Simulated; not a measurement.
Take WO3 (space group P6/mmm, No. 191; a = 7.4423 Å, c = 3.8261 Å) as the base.

Method: PBE (PAW, no SOC).

For the base:

| Property | Value |
|---|---|
| Electron mass | 0.16 mₑ along c, 0.34 mₑ across (at Γ) |
| Lattice parameter a | 7.442 Å |
| Gap character | indirect, A → Γ |

Modification: cell and atoms relaxed at a pressure of 0.7 GPa.

Q: Estimate the effect on the electron mass.

A: The electron mass is still 0.16 mₑ along c, 0.34 mₑ across (at Γ).

Q: Predict the new lattice parameter a.

A: The lattice parameter a falls by 0.010 Å to 7.432 Å.

Q: Estimate the effect on the gap character.

A: The gap character is still indirect, A → Γ.

With W present, leaving out spin-orbit coupling can change the band edges. Load acts through the strain it causes; cell and atoms are relaxed under it. Effective masses come from finite differences of ±0.01 Å⁻¹. No phonon test of stability was made.
